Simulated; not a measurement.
Take Se (space group P3_121, No. 152; a = 4.5345 Å, c = 5.0415 Å; made of chains) as the base. Axes: x lies along a and z along c of the hexagonal cell.

Calculations: DFT with PBE, PAW potentials and a 420 eV plane-wave cutoff, no SOC.

Strains are applied to the cell and any free atomic positions relax; under biaxial strain the out-of-plane vector relaxes too.

One change was made to it. Results:

| quantity | base | after |
|---|---|---|
| band gap | 1.04 eV | 1.25 eV |
| smallest direct gap | 1.24 eV | 1.38 eV |
| shortest interatomic distance | 240.0 pm | 239.6 pm |

Question: Name the change that was made.
A) tensor shear ε_xy = −3.02 %
B) tensor shear ε_yz = +1.90 %
C) tensor shear ε_yz = −0.36 %
D) biaxial strain −0.64 %, plane normal [001], relaxed out of plane

Answer: A, tensor shear ε_xy = −3.02 %. For comparison, the band gap in the other runs: biaxial strain −0.64 %, plane normal [001], relaxed out of plane gives 1.01 eV; tensor shear ε_yz = −0.36 % gives 1.03 eV; tensor shear ε_yz = +1.90 % gives 0.94 eV.

Whether these cells are dynamically stable was not tested. No dispersion term is included, though the crystal is made of layers, chains or molecules, so its spacings can come out too wide.
